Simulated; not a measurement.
**MoSi2: response to strain**

Start from MoSi$_{2}$ (space group I4/mmm, No. 139; a = 3.2168 Å, c = 7.8746 Å; relaxed with 0.1 eV smearing). Axes: x, y, z lie along a, b, c of the conventional cell.

Strains are applied to the cell and any free atomic positions relax; under stress the whole cell relaxes.

Calculations: PBE (PAW; 420 eV plane waves; scalar-relativistic without spin-orbit coupling).

Candidates:
(a) isotropic strain −0.81 %
(b) uniaxial strain ε_xx = −1.64 %
(c) uniaxial stress, 1 GPa tension along z

Notes on the quantities. energy relative to the base: free energy F.

Question: Order them by energy relative to the base, highest first.

Answer: (a) isotropic strain −0.81 % (+5.3 meV/atom), (b) uniaxial strain ε_xx = −1.64 % (+4.6 meV/atom), (c) uniaxial stress, 1 GPa tension along z (+0.1 meV/atom)

Stability under load was not tested beyond the relaxation. All final runs are without spin polarisation.
